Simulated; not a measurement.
How a calculation on a (101) slab of Ni3Fe (cut from a parent of space group no. 221; 12 atoms in the cell) responds to its settings

```
FeNi3
1.0
    3.60325     0.00000     0.00000
    0.00000     5.09577     0.00000
    0.00000     0.00000    20.27550
Fe Ni
3 9
Direct
  0.00000   0.45816   0.40715
  0.00000   0.95816   0.53095
  0.00000   0.45816   0.65476
  0.50000   0.20816   0.34524
  0.00000   0.95816   0.40715
  0.50000   0.70816   0.34524
  0.50000   0.70816   0.46905
  0.00000   0.45816   0.53095
  0.50000   0.20816   0.46905
  0.50000   0.20816   0.59285
  0.00000   0.95816   0.65476
  0.50000   0.70816   0.59285
```
Moments meant for the start (each program seeds them in its own way; μB, in the order of the atoms Fe Fe Fe Ni Ni Ni Ni Ni Ni Ni Ni Ni): 4.0 4.0 4.0 2.0 2.0 2.0 2.0 2.0 2.0 2.0 2.0 2.0.

Base run A: PBE, PAW files, self-consistent single point.

Its settings: basis.ecutwfc = 420 eV; kpoints.mp_grid.grid = 7 5 1; hamiltonian.xc = pbe; hamiltonian.pseudopotentials = {kind: paw} (the program's default PAW files); magnetization.spin_polarized = true; scf.occupations.method = cold; scf.occupations.width = 0.136 eV. The mixing was left at the program's default, which here was MSR1.

The starting cell has typed, rounded lattice constants, without a prior relaxation at this level. The slab is cut from that crystal, and its faces are unrelaxed. Its lattice was rescaled in the plane by a random factor within 2.5 % of one. The magnetic order is the one reached from the typed start; others were not searched systematically. The two faces of this cut differ, and no dipole correction was used.

ΔF is the free energy per atom less that of run A. 

These are the values that this program gave, and no reference: magnetic slabs can end in a higher state.

Run A gave: largest force (eV/Å) 0.938; size of the net moment (μB/atom) 1.30; iterations 23.

Runs:
- B: scf.mixing.algorithm, scf.mixing.beta = anderson, 0.02
- C: scf.mixing.algorithm, scf.mixing.beta = anderson, 0.05
- D: scf.mixing.algorithm, scf.mixing.beta = anderson, 0.1
- E: scf.mixing.algorithm, scf.mixing.beta = anderson, 0.2
- F: scf.mixing.algorithm, scf.mixing.beta = anderson, 0.3
- G: scf.mixing.algorithm, scf.mixing.beta = anderson, 0.5
- H: scf.mixing.algorithm, scf.mixing.beta = anderson, 0.7
- I: scf.mixing.algorithm, scf.mixing.beta = anderson, 0.9

Q: Which runs reach the base run's state, and which is quickest in iterations?

A: Runs B, C, D, E, F, G, H, I ended on the same solution as A (within 1 meV/atom and 0.1 μB a site). The fewest iterations to that state were 23 (A); the most were 53.

| run | ΔF (meV/atom) | largest force (eV/Å) | size of the net moment (μB/atom) | iterations |
|---|---|---|---|---|
| A | 0.00 | 0.938 | 1.30 | 23 |
| B | 0.00 | 0.938 | 1.30 | 52 |
| C | 0.00 | 0.939 | 1.30 | 53 |
| D | 0.00 | 0.938 | 1.30 | 38 |
| E | 0.00 | 0.939 | 1.30 | 27 |
| F | 0.00 | 0.939 | 1.30 | 28 |
| G | 0.00 | 0.938 | 1.30 | 25 |
| H | 0.00 | 0.939 | 1.30 | 24 |
| I | 0.00 | 0.939 | 1.30 | 26 |

Keys are those of the program.
